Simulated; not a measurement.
A periodic model of amorphous Si24O48Co:

```xyz
73
Lattice="9.8158 0.4932 -0.0718 0.4932 10.1664 0.0673 -0.0718 0.0673 11.4210" Properties=species:S:1:pos:R:3 pbc="T T T"
Si     3.9798     3.0981     0.8958
Si     9.8185     8.4809     7.5844
Si     4.3923     0.4746     2.4553
Si     0.5446     6.0644     1.1299
Si     8.3305     2.8854     2.0575
Si     7.9603    10.2188     2.9249
Si     2.4436     0.6886     4.9813
Si     5.6215     4.1332     5.5708
Si     6.4643     4.1202    11.1407
Si     4.0498     4.8417     3.3785
Si     5.8514     7.2041    11.2008
Si     7.7950     7.3977     2.3074
Si     8.4748    10.5509     9.1759
Si     9.9528    10.6147     5.2761
Si     9.8549     5.2943     6.9864
Si     4.4989     8.7420     6.7521
Si     5.7939     9.5706     9.3997
Si     3.7110     9.0833    11.4544
Si     5.7441     6.9023     4.6256
Si     8.4038     3.2617     5.2487
Si     0.9330     3.0739     0.3411
Si     0.7799     8.4973    10.5023
Si     2.7296     3.7269     5.7468
Si     8.8413     3.2260     9.2494
O      5.3577     8.2617     5.4135
O     10.0476     7.7396    11.3070
O      4.9697     3.4485    11.1109
O      3.7707     7.5524     7.5163
O      1.7155     4.5431     6.8463
O      9.8782     3.0280     1.5428
O      9.4344    10.1367    10.4349
O      6.6137     7.4490     1.2095
O      1.0319     8.0179     8.9397
O      4.1143     9.6252     1.5117
O      8.5432     8.8479     2.2801
O      4.2516     7.5310    11.3848
O      9.1759     1.9479     5.8265
O      2.1167     9.1090    11.1841
O      6.9137     3.2360     5.9524
O      4.6518     1.9050     1.7488
O      6.4325     0.5690     9.5644
O      7.1238     7.0851     3.7631
O      6.4020     8.1618     9.9993
O      8.2726     3.3150     3.6279
O      8.4887     9.3023     8.0972
O      5.2416     3.8800     3.9889
O      7.2963     3.7864     1.1552
O      9.5670     6.8988     7.1500
O      0.8719     4.6950     0.2992
O      3.4733     9.9170     6.2410
O      4.4739     9.9596    10.2954
O      7.8997     1.3183     1.9392
O      8.6138    10.2983     4.4142
O      0.4685     8.8857     6.3710
O      6.3372    10.0856     3.0081
O      4.5291     6.3943     3.6066
O      5.9974     5.7139     5.7404
O      3.4834     0.7486     3.7573
O      8.9621     6.3159     1.9186
O      0.2298     2.5387    10.3942
O      6.1998     5.6828    10.8288
O      9.3162     4.4322     8.2496
O      2.2125     2.2088     5.5818
O      4.2466     3.7541     6.4160
O      7.4237     3.6054     9.9435
O      2.5013     2.6282     0.3978
O      9.1898     4.6501     5.6505
O      2.7117     4.5060     4.2984
O      3.8113     4.4571     1.8221
O      1.0131     0.1358     4.4031
O      5.5010     9.4964     7.8110
O      8.5760     1.7924     8.5138
Co     2.8764     6.0323     7.3385
```

These are PBE, scalar-relativistic without spin-orbit coupling (plane waves to 420 eV, PAW) values and carry that method's errors. In the spin-polarised cell the level spacing at the Fermi energy can part levels of unlike spin.

It comes from a melt-quench run on a machine-learned potential (CHGNet), relaxed afterwards by DFT. O atoms were pushed apart under 1.9 Å during the dynamics, to hinder bonds among them. The hot cell started wider than the set density and was brought back towards it in steps. It is the lowest in DFT energy of 2 quenches. It is a model cell: composition and starting density were chosen by hand, and all elements were melted together. No dispersion term was used. Its density started from a set value of 2.27 and ended at 2.19 g/cm³. The simulated quench (nominally 480 K/ps over its main leg) is rapid and tends to freeze in more defects than a deposited or slowly cooled glass has. One small periodic cell is one sample of the glass; other quenches scatter about these values. Volume and shape were free in the relaxation.

Cut-offs for bonds: Si-Si 2.60 Å, Si-O 1.90 Å, Si-Co 2.61 Å, O-O 1.58 Å, O-Co 2.30 Å, Co-Co 2.77 Å. Two cations that share two anions don't count as bonded, nor two that share one unless they lie closer than Si-Si 2.38 Å, Si-Co 2.54 Å, Co-Co 2.70 Å.

Q: Give the coordination numbers, mean bond lengths and angles.

A: 
```json
{
  "Mean coordination of Si by anions": "3.96 (1 with 3, 23 with 4)",
  "Mean coordination of O": "2.02 (47 with 2, 1 with 3)",
  "Mean coordination of Co by anions": "2.00 (1 with 2)",
  "Mean Si-O bond": "1.635 Å (spread 0.018 Å, 95 counted)",
  "Mean O-Co bond": "1.862 Å (spread 0.089 Å, 2 counted)",
  "Bond angle at Si": "mean 109.4°, spread 3.1°",
  "Bond angle at O": "mean 138.4°, spread 13.9°"
}
```

Q: Which atoms depart from the most common coordination of their element?

A: Si4 has 3 (O49 1.63 Å, O26 1.64 Å, O59 1.66 Å); O29 has 3 (Si23 1.70 Å, Si15 1.71 Å, Co73 1.95 Å).

Q: List the pairs of like atoms that count as bonded by the rules above.

A: There are none by these rules.
